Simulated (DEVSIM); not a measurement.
System: Co/ZrO2/p-Si capacitor, at 300 K.

| layer (left to right) | material | thickness (nm) | Na (cm⁻³) |
|---|---|---|---|
| 1 | ZrO2 | 20.0 | - |
| 2 | Si | 4500 | 1.6e16 |

Metal gate on the left, work function 5 eV. Fixed charge at the semiconductor interface 2e10 cm⁻² (in units of +e); no interface traps.

Constants are typed, rounded textbook-type inputs, not results; the design itself was drawn at random and stands for no fabricated device. Values at 300 K.

```csv
parameter,ZrO2,Si
gap (eV),5.7,1.124
affinity (eV),2.6,4.05
permittivity,25,11.7
Nc (cm⁻³),-,2.86e19
Nv (cm⁻³),-,3.1e19
```

DEVSIM, 1D Poisson equation in equilibrium, Boltzmann statistics, complete ionisation; no quantum confinement or tunnelling. Metal contacts follow the ideal Schottky-Mott rule: no Fermi-level pinning, no interface dipoles.

The interface trap density was swept, all else fixed.

| interface trap density (cm^-2 eV^-1) | threshold voltage (band bending 2φF) (V) | minimum of the low-frequency capacitance (μF/cm²) | flat-band voltage (V) |
|---|---|---|---|
| 0 | 0.81 | 0.0457 | 0.02 |
| 1e10 | 0.81 | 0.0472 | 0.02 |
| 1e11 | 0.81 | 0.0603 | 0.01 |
| 3e11 | 0.83 | 0.0882 | 0.00 |
| 1e12 | 0.86 | 0.175 | -0.03 |
| 2e12 | ? | ? | -0.09 |

Q: Complete the blanks.

A: 
- 2e12, threshold voltage (band bending 2φF) (V): 0.92
- 2e12, minimum of the low-frequency capacitance (μF/cm²): 0.276
